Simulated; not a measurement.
**YNbN3: response to strain**

Base system: YNbN₃ (a hypothetical crystal, made by putting these elements on the sites of a known structure type; space group R3c, No. 161; weakly magnetic (sensitive to the mesh)).

```
YNbN3
1.0
    2.81552     1.62554     4.76900
   -2.81552     1.62554     4.76900
    0.00000    -3.25108     4.76900
Y Nb N
2 2 6
Cartesian
  0.00000   0.00000   3.92078
  0.00000   0.00000  11.07428
  0.00000   0.00000   7.20449
  0.00000   0.00000   0.05098
 -1.62232   0.33862   5.74223
  1.10441   1.23566   5.74223
  0.51791  -1.57428   5.74223
  1.71110  -0.38988   8.12673
 -0.51791   1.67680   8.12673
 -1.19320  -1.28692   8.12673
```

Cartesian axes are those of the cell as printed, and the plane normal [001] is the Cartesian z axis.

Strains are applied to the cell and any free atomic positions relax; under biaxial strain the out-of-plane vector relaxes too.

Computed with PBE/PAW, without spin-orbit coupling.

Notes on the quantities. energy relative to the base: free energy F; pressure: mean of the normal stresses, compression positive.

| change | energy relative to the base | volume per atom | pressure |
|---|---|---|---|
| base | 0 meV/atom | 13.10 Å³ | 0.0 GPa |
| biaxial strain −4.24 %, plane normal [001], relaxed out of plane | +51 meV/atom | 12.65 Å³ | 10.0 GPa |
| biaxial strain +1.00 %, plane normal [001], relaxed out of plane | +2.6 meV/atom | 13.20 Å³ | -2.1 GPa |
| uniaxial strain ε_yy = −2.73 % | +9.2 meV/atom | 12.74 Å³ | 5.5 GPa |
| uniaxial strain ε_zz = −1.37 % | +1.4 meV/atom | 12.92 Å³ | 1.8 GPa |

The magnetic state is the one reached from the starting moments; another order may lie lower, and small cells can't hold many antiferromagnetic ones. Without a gap, meshes like the base's 10×10×10 leave anisotropic stresses uncertain by several tenths of a GPa, and small strain energies with them. Stability against distortions was not tested.
